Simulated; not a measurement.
**A computed series for Lu: pressure series**

Start from Lu in the hcp (Mg type) structure (space group P6_3/mmc, No. 194; a = 3.5043 Å, c = 5.4522 Å).

Cell and atoms are relaxed at each pressure.

Calculations: r2SCAN, spin-orbit coupling left out.

```
change            lattice parameter a  c/a ratio
----------------  -------------------  ---------
base                          3.504 Å      1.556
pressure −2 GPa                   [?]        [?]
pressure −1 GPa               3.529 Å      1.558
pressure 0.3 GPa              3.497 Å      1.555
pressure 0.7 GPa              3.488 Å      1.554
pressure 1.5 GPa              3.471 Å      1.553
pressure 3 GPa                3.441 Å      1.550
pressure 5 GPa                3.405 Å      1.548
pressure 7.5 GPa              3.365 Å      1.545
pressure 10 GPa               3.330 Å      1.542
```

Q: What belongs in the blanks?

A: 
- pressure −2 GPa, lattice parameter a: 3.555 Å
- pressure −2 GPa, c/a ratio: 1.562

Load acts through the strain it causes; cell and atoms are relaxed under it. Stability against distortions was not tested. No other phases were tried under pressure.
